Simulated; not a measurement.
Consider BN in the zinc blende structure (space group F-43m, No. 216; a = 3.606 Å). Axes: x, y, z lie along the cube axes.

Structures relaxed with PBEsol (plane waves to 420 eV, PAW, without spin-orbit coupling).

Base:

Simulated powder pattern, Mo Kα, λ = 0.71073 Å (kinematic, ideal powder, no thermal factors, no anomalous dispersion; the 10 strongest lines at most, above 2 %, up to 2θ = 40°):

```csv
2θ (°),I/Imax (%),hkl
19.66,100,(111)
22.74,5.0,(200)
32.37,43,(220)
38.16,24,(311)
```

It is then changed as follows: tensile biaxial strain of 1.78 % in the plane normal to [001], as in epitaxy on a mismatched substrate; the out-of-plane cell vector and the atoms relax.

### Question
How do the reflections move or split?

### Answer

Simulated powder pattern, Mo Kα, λ = 0.71073 Å (kinematic, ideal powder, no thermal factors, no anomalous dispersion; the 10 strongest lines at most, above 2 %, up to 2θ = 40°):

```json
[
 {"2θ (°)": "19.48", "I/Imax (%)": "100", "hkl": "(111)"},
 {"2θ (°)": "22.33", "I/Imax (%)": "3.5", "hkl": "(200)"},
 {"2θ (°)": "31.79", "I/Imax (%)": "15", "hkl": "(220)"},
 {"2θ (°)": "32.22", "I/Imax (%)": "28", "hkl": "(202)"},
 {"2θ (°)": "37.56", "I/Imax (%)": "16", "hkl": "(311)"},
 {"2θ (°)": "38.30", "I/Imax (%)": "7.6", "hkl": "(1 1 3)"}
]
```

The indices refer to the base's conventional cell; one index is shown for lines that coincide. The space group is now I-4m2 (No. 119).

Stability against distortions was not tested.

The program is a code for electronic structure.
